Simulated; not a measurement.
A run: hypothetical CdI2 type CeO2 with a change (Ce → La); r2SCAN+rVV10 (PAW; 500 eV plane waves; no spin-orbit coupling).

Input:

Input:
```yaml
crystal:
  lattice:
    - [3.8254581183, 0, 0]
    - [-1.9127290592, 3.3129439116, 0]
    - [0, 0, 3.8377189183]
  atoms:
    - { symbol: La, position: [0, 0, 0], spin: 0 }
    - { symbol: O, position: [0.3333333333, 0.6666666667, 0.2548871728], spin: 0.6 }
    - { symbol: O, position: [0.6666666667, 0.3333333333, 0.7451128272], spin: 0.6 }
basis: { ecutwfc: 500, ecutrho_ratio: 4, xc_grid: 4, fft_grid_basis: typed }
kpoints: { mp_grid: { grid: [14, 14, 12] } }
hamiltonian:
  xc: r2scan
  dispersion: rvv10
  pseudopotentials: { kind: paw }
magnetization: { spin_polarized: true }
scf: { occupations: { method: fermi_dirac, width: 0.05 } }
output: { forces: true, stress: true }
checkpoint: { write: state.ck, write_every: 1000 }
```

Output (explanatory and most iteration lines left out):

```
Pseudopotential: La, paw, valence charge 11
Pseudopotential: O, paw, valence charge 6
Crystal: 3 atoms, lattice volume = 48.637 Å³
Basis set: ecut = 500 eV, 1195 PW (Γ), exchange–correlation on 120×120×120 points (64 copies of the dense FFT grid, shifted against one another)
Bands: 17, of which v1, the nominal top of the filled ones, is band 12 counted from 1 (11 counted from 0)
Symmetry: 12 space group operations
Space group: P-3m1 (ITA 164), of the structure as read, at distance tolerance 3.7e-5 Å
k-points: 248 of 2352
Functional: x = r2scan, c = r2scan + rvv10(b = 11.95, C = 0.0093); τ floored in thin density (d = 2e-4 eV/Å³)
SCF iter   1: F=—  HF=-7400.187165 eV  |F-HF|=—  |Δ(HF+E_count)|=         —  Δρ=3.63e-2 (↑3.24e-2 ↓3.63e-2)  dr2=2.76e0  dr2_τ=9.47e-3  dr2_m=1.35e-2  M=1.000 μB ∫|m|=1.114 μB  β_m=1.00  ethr=3.10e-3  ⟨swp⟩=4.5  Hψ=34614  notcnv=0
SCF iter   2: F=—  HF=-7399.787830 eV  |F-HF|=—  |Δ(HF+E_count)|=   3.99e-1  Δρ=1.96e-2 (↑1.72e-2 ↓1.96e-2)  dr2=9.47e-1  dr2_τ=7.01e-3  dr2_m=2.42e-3  M=1.000 μB ∫|m|=1.143 μB  β_m=1.00  ethr=3.10e-3  ⟨swp⟩=2.5  Hψ=17198  notcnv=0  defer=457  κ⁻¹=1.0e0(r=1)
SCF 1 converged in 12 iterations: F = -7401.407712 eV  dr2 = 1.28e-8
SCF converged after 12 iterations
Magnetization: 1.0000 μB (12.0000 up, 11.0000 down)
Absolute magnetization: 1.1435 μB (∫|ρ↑−ρ↓|, with the PAW one-centre terms)
Free energy (F): -7401.407712 eV
Internal energy: -7401.383629 eV  (E = F + TS)
E sigma→0 (E₀):  -7401.395671 eV
Entropy (-TS):   -0.024083 eV (-8.028 meV/atom)
Fermi energy:    7.884787 eV
--- Forces (eV/Å), atoms counted from 1 ---
  atom   1  La     0.00000000     0.00000000     0.00000000
  atom   2  O      0.00000000     0.00000000    -0.00004154
  atom   3  O      0.00000000    -0.00000000     0.00004154
--- Stress (GPa, compression-positive) ---
       -0.005329       0.000000      -0.000000
        0.000000      -0.005329       0.000000
       -0.000000       0.000000      -0.005078
  P = ⅓ Tr σ = -0.0052 GPa (-0.052 kbar)
```

Other magnetic orders, which the real material may have, were not ruled out. No symmetry-breaking start was tried, so stability is untested. The cell is CeO2, after this change: Ce → La; the result is a hypothetical phase, not in the database extracts checked. LaO2 changed shape or symmetry markedly on relaxing and may have left the parent's structure type.
